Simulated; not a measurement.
# Re: response to strain

Take Re in the hcp (Mg type) structure (space group P6_3/mmc, No. 194; relaxed with 0.1 eV smearing) as the base.

```xyz
2
Lattice="2.7519 0.0000 0.0000 -1.3759 2.3832 0.0000 0.0000 0.0000 4.4401" Properties=species:S:1:pos:R:3 pbc="T T T"
Re     1.3759     0.7944     3.3300
Re     0.0000     1.5888     1.1100
```

Strains are applied to the cell and any free atomic positions relax.

The values are results of plane-wave PAW DFT at the PBEsol level (unnamed code 420 eV), scalar-relativistic without spin-orbit coupling, not measurements.

Candidates:
(a) isotropic strain −0.50 %
(b) isotropic strain +3.00 %
(c) isotropic strain −2.00 %
(d) isotropic strain −1.00 %

Notes on the quantities. energy relative to the base: free energy F.

Task: Order them by energy relative to the base, highest first.

Result: (b) isotropic strain +3.00 % (+130 meV/atom), (c) isotropic strain −2.00 % (+68 meV/atom), (d) isotropic strain −1.00 % (+17 meV/atom), (a) isotropic strain −0.50 % (+4.1 meV/atom)

Stability against distortions was not tested. All final runs are without spin polarisation.
